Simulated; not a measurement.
System: Ti vacancy in TiO2 (Pbca) (charge state -4). All values below come from PBE, PAW (plane waves to 420 eV).

Settings: 96 host sites, the relaxed PBE lattice, the Γ point alone, smearing 0.01 eV, spin-restricted, no image-charge correction. No zero-point or tunnelling terms. The charge state is imposed; whether it is stable for some Fermi level was not computed. Forms of the defect that were not tried may lie lower.

Image 1 of the converged band (one Ti atom jumps into the vacancy from a nearby Ti site), 1.27 eV above the start, with the true forces in eV/Å:

```xyz
95
Lattice="10.340 0.000 0.000 0.000 9.258 0.000 0.000 0.000 11.008" Properties=species:S:1:pos:R:3:forces:R:3 pbc="T T T"
Ti     0.681     3.492     7.760   -0.0263   -0.0372   -0.0341
Ti     5.842     3.371     2.198   -0.0126   -0.0383    0.0596
Ti     5.835     3.429     7.744    0.0024    0.0241   -0.0028
Ti     4.515     5.801     3.231   -0.0051    0.0303   -0.0254
Ti     4.516     5.879     8.834   -0.0602    0.0047   -0.0335
Ti     9.736     5.664     3.226   -0.0221   -0.0250    0.0327
Ti     9.551     5.837     8.796    0.0077    0.0095   -0.0048
Ti     1.840     5.740     4.920   -0.0307    0.0035   -0.0148
Ti     1.898     5.864    10.456   -0.0093   -0.0066   -0.0307
Ti     7.065     5.852     4.935    0.0224    0.0501    0.0517
Ti     7.030     5.849    10.517   -0.0326   -0.0194    0.0229
Ti     3.162     3.513     0.501   -0.1329    0.0037    0.1038
Ti     3.315     3.461     6.065   -0.0380   -0.0297   -0.0540
Ti     8.556     3.504     0.601   -0.0286   -0.0186    0.0328
Ti     8.339     3.422     5.981    0.0352   -0.0289   -0.0018
Ti     2.692     1.345     3.222    2.3352   -0.6624    0.3119
Ti     3.249     1.194     8.767   -0.0176    0.0190   -0.0390
Ti     8.527     1.246     3.275    0.0840    0.0470    0.0395
Ti     8.449     1.226     8.815   -0.0020    0.0068   -0.0213
Ti     1.875     7.964     2.255   -0.0858    0.0255   -0.0664
Ti     1.885     8.058     7.730   -0.0873    0.0912   -0.0869
Ti     7.108     8.051     2.284    0.0173    0.0386    0.0350
Ti     7.006     8.169     7.711    0.0213   -0.0529    0.0447
Ti     4.401     8.237     0.651    0.1250   -0.1049   -0.1431
Ti     4.436     8.037     6.021   -0.0338    0.0106   -0.0369
Ti     9.656     8.075     0.512   -0.0516    0.0320   -0.0180
Ti     9.634     7.971     6.065    0.0616    0.1340   -0.0498
Ti     0.498     1.203     5.122    0.1070    0.1564   -0.4575
Ti     0.680     1.244    10.536   -0.0192   -0.0060    0.0428
Ti     5.733     1.140     4.847    0.1250   -0.0155    0.0669
Ti     5.877     1.262    10.525    0.0059    0.0515   -0.0006
O      2.460     2.499     1.973   -0.2953   -0.1296    0.1745
O      2.367     2.481     7.620    0.0202    0.0266    0.0629
O      7.575     2.512     2.128   -0.1418    0.0292   -0.0202
O      7.536     2.511     7.650    0.0048    0.0040   -0.0021
O      2.802     6.739     3.355   -0.0333    0.0601   -0.0085
O      2.821     6.786     8.826   -0.0254    0.0007   -0.0046
O      7.938     6.786     3.378   -0.0044   -0.0290    0.0199
O      7.934     6.787     8.842   -0.0095    0.0162   -0.0229
O      0.198     6.798     4.960    0.0149    0.0123   -0.0178
O      0.186     6.796    10.388   -0.0056   -0.0271    0.0117
O      5.373     6.753     4.905   -0.0104    0.0198   -0.0039
O      5.365     6.778    10.377   -0.0529    0.0378    0.0353
O      4.994     2.558     0.566   -0.0611   -0.0287    0.0289
O      4.933     2.470     6.086    0.0214    0.0348    0.0035
O     10.062     2.470     0.452   -0.0292   -0.0236   -0.0112
O     10.067     2.515     6.168    0.0452   -0.0311   -0.0602
O      5.027     2.181     3.337   -0.4557   -0.1098   -0.0553
O      4.955     2.151     8.845    0.0090   -0.0108    0.0169
O     10.164     1.929     3.428   -0.4602    0.1547    0.2103
O     10.136     2.122     8.811    0.0013   -0.0032    0.0027
O      0.207     7.081     2.111    0.0073    0.0167    0.0486
O      0.197     7.124     7.692   -0.0047    0.0026    0.0251
O      5.357     7.165     2.157   -0.0181   -0.0432   -0.0140
O      5.357     7.132     7.627   -0.0247    0.0160   -0.0030
O      2.789     7.165     0.588   -0.0230    0.0462    0.0318
O      2.781     7.156     6.116    0.0118    0.0180   -0.0090
O      7.943     7.162     0.596   -0.0232   -0.0268   -0.0136
O      7.937     7.096     6.124   -0.0125    0.0069   -0.0015
O      2.256     2.133     4.882    0.1836    0.0479    0.1337
O      2.357     2.191    10.330    0.0035   -0.0153    0.0694
O      7.566     2.148     4.877   -0.1559   -0.0052    0.0082
O      7.542     2.131    10.377   -0.0389   -0.0103   -0.0090
O      4.198     0.071     4.690   -0.1498    0.1135   -0.0415
O      4.190     0.147    10.230   -0.0223   -0.0360    0.0170
O      9.290     0.066     4.823   -0.0545   -0.0498   -0.0403
O      9.379     0.096    10.192   -0.0250    0.0062   -0.0137
O      0.920     9.194     0.842   -0.0013   -0.1061   -0.1120
O      0.921     9.154     6.396   -0.0270    0.0159   -0.1439
O      6.103     9.219     0.838   -0.0328   -0.0257   -0.0181
O      6.128     9.175     6.301   -0.0585    0.0161   -0.0598
O      3.432     9.189     1.964    0.1365    0.0076    0.0848
O      3.554     9.179     7.451    0.0100    0.0197    0.0005
O      8.717     9.145     1.962   -0.0368   -0.0357   -0.0234
O      8.678     9.162     7.503   -0.0239    0.0055   -0.0167
O      1.479    -0.052     3.604    0.0721    0.4080   -0.2060
O      1.656     0.081     9.079   -0.0129    0.0301   -0.0211
O      6.790     0.090     3.571   -0.1585   -0.0559    0.0212
O      6.746     0.111     9.071   -0.0161   -0.0137   -0.0203
O      1.697     4.645     0.727   -0.0374    0.0008    0.0323
O      1.625     4.532     6.336    0.0071    0.0045    0.0061
O      6.765     4.562     0.756   -0.0809   -0.0043    0.0191
O      6.765     4.524     6.268    0.0260   -0.0012    0.0124
O      3.552     4.693     4.694    0.0000    0.0267    0.0119
O      3.565     4.754    10.122   -0.0135   -0.0333    0.0811
O      8.699     4.722     4.684   -0.0047   -0.0128    0.0015
O      8.719     4.755    10.188   -0.0408    0.0179   -0.0019
O      0.945     4.801     3.650    0.0045    0.0086   -0.0029
O      0.962     4.736     9.061   -0.0083   -0.0038    0.0083
O      6.134     4.761     3.510   -0.0447   -0.0538    0.0069
O      6.147     4.730     9.028   -0.0170    0.0212    0.0047
O      4.218     4.572     1.905   -0.0712   -0.0479    0.0238
O      4.216     4.526     7.426    0.0041    0.0174    0.0363
O      9.217     4.636     1.889   -0.0099    0.0234    0.0060
O      9.377     4.563     7.455   -0.0034   -0.0126   -0.0022
```
